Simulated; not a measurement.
Terminations of the (110) face of monoclinic HfO2 against the chemical potential of O. Δμ(O) runs from -5.19 eV (Hf-rich) to 0 (O-rich), a span set by the bulk's formation energy; reservoirs: hcp Hf, ½ O2(g). Values are surface energies in J/m², without vibrational terms. Labels give the top and bottom planes; other terminations than these are not in the comparison.

The numbers are results of PBE (plane waves to 420 eV, PAW), not measurements.

Terminations: 3 O / 3 O (stoichiometric); O / O (stoichiometric); O / O (excess 2 O).

Which termination is lowest at each limit, and at what surface energy?

Hf-rich: 3 O / 3 O (stoichiometric), 1.30 J/m²; O-rich: 3 O / 3 O (stoichiometric), 1.30 J/m².
